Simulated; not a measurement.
A periodic model of liquid or glassy (it is in mid-quench) In₂₄O₃₈Hf: The frame is taken from the quench, at a set temperature of 1740 K (mean kinetic temperature of the ramp that ends there 1574 K), run with the CHGNet potential and a short-range wall. O atoms were pushed apart under 1.9 Å during the dynamics, to hinder bonds among them. The volume is set by the preparation, not predicted. It is a model cell: composition and starting density were chosen by hand, and all elements were melted together. Levels lie close to the Fermi energy in this frame, and no moments were tried. The stretch lasted under a few ps.

```xyz
63
Lattice="9.6155 0.0000 0.0000 0.0000 9.6155 0.0000 0.0000 0.0000 9.6155" Properties=species:S:1:pos:R:3 pbc="T T T"
In     6.5327     7.9499     5.7460
In     2.5553     0.3620     4.1008
In     5.9084     1.1597     4.1305
In     4.9237     3.5850     8.3627
In     9.4244     5.8797     0.5761
In     1.8960     3.9359     3.0100
In     1.5510     8.3694     0.6886
In     8.4528     3.5553     2.5659
In     9.3472     5.2962     6.4524
In     8.6721     2.8305     8.5202
In     3.6534     6.0538     1.4083
In     3.0480     6.2563     4.9142
In     3.5228     8.6690     7.8319
In     1.9783     2.2361     9.5462
In     5.0329     3.2912     2.1984
In     0.4740     8.6654     7.2063
In     8.8557     1.6662     5.5448
In     4.5268     9.5939     1.1687
In     2.6602     2.4346     6.1381
In     5.7087     4.5578     5.6476
In     6.4282     7.0558     9.0039
In     6.4685     0.6215     8.0474
In     0.1529     7.7963     3.7238
In     6.7734     6.1855     3.1534
O      8.1516     3.3736     6.1301
O      8.9324     0.8520     7.5306
O      4.3331     1.0425     9.0772
O      5.1586     6.4128     4.5866
O      2.4022     7.8668     3.7199
O      3.7430     4.4356     6.4007
O      0.6040     9.4790     5.1353
O      8.2180     1.6301     3.4005
O      0.6657     7.0329     8.5988
O      3.7441     4.5341     3.1276
O      3.8247     7.7344     9.5853
O      3.4874     0.6060     6.1459
O      5.5486     8.2038     7.5649
O      7.5686     6.1527     5.4623
O      7.1963     9.1547     0.0364
O      7.2458     0.4389     5.6839
O      3.1701     1.8682     1.6751
O      4.0111     4.1787     0.4981
O      6.7038     2.6433     8.5309
O      2.4970     7.4990     6.4129
O      1.7133     0.1218     8.4344
O      1.6200     2.3773     4.3127
O      0.9155     4.0631     1.1264
O      5.9760     5.2701     7.7325
O      1.7284     6.5678     1.4538
O      1.1312     2.9909     7.8290
O      8.1031     7.7324     7.2816
O      7.7826     8.2650     3.2827
O      6.2421     1.3296     2.1138
O      8.8519     4.9338     8.5254
O      8.9753     5.6072     2.5676
O      0.7937     5.7419     4.7882
O      4.6443     2.6080     4.8066
O      5.8798     5.9810     1.1684
O      0.1123     9.1700     1.9735
O      4.6022     9.1839     3.4527
O      6.5845     4.1483     3.1451
O      8.9611     1.9035     0.5607
Hf     8.0244     0.4133     1.6044
```

Calculation: PBE, scalar-relativistic without spin-orbit coupling (plane waves to 420 eV, PAW). Sampling: the zone centre alone; Fermi-Dirac width 0.1 eV; no spin polarisation. One k-point is coarse where levels lie close to the Fermi energy, as here: forces can move by some tenths of an eV/Å on a denser mesh.

Problem. What static pressure (without the ions' kinetic part) does the frame have on this sampling and cutoff?

Solution. 4.09 GPa

Problem. Give the DFT forces beside those of the CHGNet potential, and the mean absolute difference of the components.

Solution. 
```
atom     Fx     Fy     Fz  Fx CHGNet  Fy CHGNet  Fz CHGNet
----  -----  -----  -----  ---------  ---------  ---------
In1    1.06  -0.18  -0.93       1.10      -0.33      -0.90
In2    0.76  -1.34   0.31       0.68      -1.42       0.36
In3    0.42  -1.35   1.68       0.39      -1.11       1.69
In4   -0.76   1.25   0.26      -0.51       1.16       0.09
In5    1.55  -0.21  -0.59       1.20       0.00      -0.73
In6   -2.36  -0.75  -0.88      -2.11      -0.48      -1.09
In7   -0.34   1.66  -2.29      -0.43       1.39      -2.14
In8    1.44  -1.38  -0.49       1.47      -1.02      -0.67
In9   -1.78  -0.21   1.16      -1.43      -0.05       1.16
In10   1.27   1.85  -3.26       1.30       1.75      -3.29
In11   1.74  -0.36  -0.79       1.75      -0.30      -0.41
In12  -0.27  -0.17   0.49      -0.19      -0.10       0.44
In13  -0.74   1.60  -2.76      -0.84       1.59      -2.81
In14   0.26   0.09   0.94       0.14      -0.08       0.76
In15  -1.08  -1.95  -1.67      -1.04      -1.94      -1.57
In16  -1.29  -0.64  -1.17      -1.11      -0.73      -1.17
In17   2.47  -2.14  -1.76       2.37      -1.86      -1.32
In18   0.42   0.73   2.55       0.12       0.66       2.42
In19   0.50   2.49   1.30       0.53       2.05       1.24
In20   1.36  -0.05  -0.15       1.44      -0.21       0.02
In21   0.84  -1.56  -0.31       1.01      -1.35      -0.27
In22   0.41   0.03  -1.26       0.47       0.07      -1.25
In23   0.77  -0.62   0.67       0.78      -0.61       0.68
In24   1.10   2.58  -0.39       1.12       2.35      -0.32
O25   -0.21   2.70   0.50      -0.48       2.74       0.43
O26   -0.91   0.38   0.40      -1.08       0.31       0.30
O27    0.89   0.05  -2.12       1.07      -0.06      -1.93
O28    0.05   0.48   0.43       0.20       0.28       0.41
O29   -1.34   0.23  -1.13      -1.12       0.37      -1.23
O30   -1.19  -0.75   0.68      -1.21      -0.59       0.53
O31   -0.36   0.03   0.11      -0.27       0.10      -0.09
O32    1.00   1.11   0.66       0.74       0.93       0.40
O33    0.57   1.23   1.06       0.56       1.19       0.89
O34   -0.15   3.03   0.74      -0.14       2.87       0.75
O35    0.31   0.22   2.86       0.16      -0.05       2.35
O36    0.03  -0.90  -0.16      -0.05      -0.63      -0.26
O37   -0.57   1.60  -0.82      -0.45       1.34      -0.40
O38    0.10  -1.09  -1.01      -0.19      -1.02      -1.31
O39   -0.98  -1.45   0.46      -0.96      -1.20       0.52
O40   -3.82  -1.36   0.23      -3.43      -1.31       0.13
O41   -0.56  -0.76   0.77      -0.45      -0.69       1.04
O42   -0.12  -0.83  -0.56      -0.53      -0.49      -0.79
O43   -1.90  -1.33   0.14      -1.97      -1.23       0.29
O44   -0.51   0.67   1.54      -0.48       0.54       1.80
O45    1.21   0.10   2.65       1.04       0.11       2.72
O46   -0.51  -0.46   0.42      -0.41      -0.43       0.27
O47    0.36  -1.64   0.93       0.39      -1.72       0.88
O48   -0.04   0.50   0.03      -0.18       0.44      -0.07
O49   -0.59  -0.90   1.12      -0.35      -0.81       0.95
O50    1.48  -0.03  -1.10       1.87      -0.04      -0.90
O51    0.21  -0.20   0.21      -0.07      -0.25       0.25
O52   -1.57  -0.73  -0.03      -1.47      -0.89       0.03
O53   -2.09   0.59  -2.14      -1.80       0.53      -2.16
O54   -0.99  -0.79  -1.12      -0.84      -0.55      -0.97
O55   -1.63   0.52   0.28      -1.68       0.30       0.37
O56    1.57  -0.14  -0.60       1.33      -0.05      -0.55
O57    1.06   0.68  -0.42       1.02       0.77      -0.32
O58    0.21   1.25   0.30       0.16       1.34       0.36
O59    2.57  -1.06  -0.32       2.11      -0.56      -0.48
O60   -0.27   0.97  -1.05      -0.21       0.85      -1.13
O61    0.29  -0.62   0.92       0.17      -0.46       1.14
O62    0.12  -1.49   3.62      -0.03      -1.85       3.95
Hf63   0.54   0.83   0.89       0.81       0.43       0.91
```
(forces in eV/Å)
Mean absolute difference 0.144 eV/Å against an r.m.s. DFT component of 1.22 eV/Å.
